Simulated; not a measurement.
Defect: Sc-vacancy pair (Sc on one host Ti site, one O site vacant) in tetragonal SrTiO3, charge state +1. These are PBE, PAW (plane waves to 420 eV) values and carry that method's errors.

Settings: 80 host sites, the relaxed PBE lattice, one k-point at (0.250, 0.250, 0.250), smearing 0.01 eV, spin-restricted, no image-charge correction. Energies are static. The charge state is imposed; whether it is stable for some Fermi level was not computed. Forms of the defect that were not tried may lie lower. The start lies 0.23 eV above the lowest site run (PBE).

Barriers: single points on a 2×2×2 k-point mesh shifted by half a step at the bands' geometries.

The step: a nearby O atom hops onto the vacant site (Sc-vacancy distance between ideal sites 1.97 → 4.24 Å); the atom moves 2.11 Å along (-0.38, -0.01, 0.01) of the unit cell; the moving atom starts with neighbours Ti at 1.97, Ti at 1.99 Å and ends with Sc at 2.14; Ti at 1.89 Å.

Problem. What is the computed migration barrier of this step (PBE, PAW)?

Solution. 0.28 eV forward and 0.47 eV backward. At the saddle the moving atom has neighbours Ti at 1.80 Å. The saddle point's order was not checked.
